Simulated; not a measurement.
Take MoSe2 in the 2H-MoS2 type structure (space group P6_3/mmc, No. 194; layered, stacked along the Cartesian z axis) as the base.

```
MoSe2
1.0
    3.30541     0.00000     0.00000
   -1.65270     2.86257     0.00000
    0.00000     0.00000    13.09573
Mo Se
2 4
Direct
  0.33333   0.66667   0.25000
  0.66667   0.33333   0.75000
  0.33333   0.66667   0.62344
  0.66667   0.33333   0.12344
  0.66667   0.33333   0.37656
  0.33333   0.66667   0.87656
```

The other end (x = 1) is MoS$_{2}$ (space group P6_3/mmc, No. 194; layered, stacked along the Cartesian z axis): 18.07 Å³/atom, gap 1.01 eV.

Calculations: r2SCAN+rVV10, spin-orbit coupling left out.

For the base:

- Volume per atom: 20.65 Å³
- Band gap: 0.98 eV

Modification: S replaces 25.0 % of the Se, ordered in a cell of 12 atoms (starting symmetry Pmm2) and fully relaxed.

Tabulated Pauling electronegativity and covalent radius: Se 2.55, 1.20 Å; S 2.58, 1.05 Å.

Starting cell:

```yaml
crystal:
  lattice:
    - [-1.63531, 2.83245, 0.00000]
    - [-4.90594, -2.83245, 0.00000]
    - [0.00000, 0.00000, 12.95795]
  atoms:
    - { symbol: Mo, position: [0.50000, 0.83333, 0.25000] }
    - { symbol: Mo, position: [0.00000, 0.33333, 0.25000] }
    - { symbol: Mo, position: [0.00000, 0.66667, 0.75000] }
    - { symbol: Mo, position: [0.50000, 0.16667, 0.75000] }
    - { symbol: S, position: [0.50000, 0.83333, 0.62344] }
    - { symbol: Se, position: [0.00000, 0.33333, 0.62344] }
    - { symbol: Se, position: [0.00000, 0.66667, 0.12344] }
    - { symbol: Se, position: [0.50000, 0.16667, 0.12344] }
    - { symbol: Se, position: [0.00000, 0.66667, 0.37656] }
    - { symbol: Se, position: [0.50000, 0.16667, 0.37656] }
    - { symbol: S, position: [0.50000, 0.83333, 0.87656] }
    - { symbol: Se, position: [0.00000, 0.33333, 0.87656] }
```

**Question.** Estimate the effect on the mean first-shell distances.

**Answer.** The mean first-shell distances amounts to Se–Mo 2.524 Å (end compound 2.528 Å), S–Mo 2.415 Å (end compound 2.403 Å).

**Question.** What happens to the volume per atom?

**Answer.** The volume per atom falls by 0.636 Å³, from 20.65 Å³ to 20.02 Å³.

**Question.** What happens to the band gap?

**Answer.** The band gap decreases by 0.11 eV (0.98 eV → 0.87 eV).

These are small ordered cells, not random alloys; other orderings at the same x differ. Stability against distortions was not tested.
